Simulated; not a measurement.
## KI, response to strain

The parent structure is KI in the rock salt structure (space group Fm-3m, No. 225; a = 7.182 Å). Axes: x, y, z lie along the cube axes.

Strains are applied to the cell and any free atomic positions relax; under biaxial strain the out-of-plane vector relaxes too.

All numbers come from PBE (PAW, no spin-orbit coupling).

Candidates:
(a) biaxial strain +0.83 %, plane normal [111], relaxed out of plane
(b) biaxial strain −1.67 %, plane normal [111], relaxed out of plane
(c) biaxial strain +1.25 %, plane normal [111], relaxed out of plane

Base values:

```
Item        Value
--------  -------
Band gap  3.86 eV
```

Question: Order them by band gap, lowest first.

Answer: (c) biaxial strain +1.25 %, plane normal [111], relaxed out of plane (3.79 eV), (a) biaxial strain +0.83 %, plane normal [111], relaxed out of plane (3.81 eV), (b) biaxial strain −1.67 %, plane normal [111], relaxed out of plane (3.86 eV)

Spin-orbit coupling, missing from the scalar runs, can matter with I. No phonon test of stability was made.
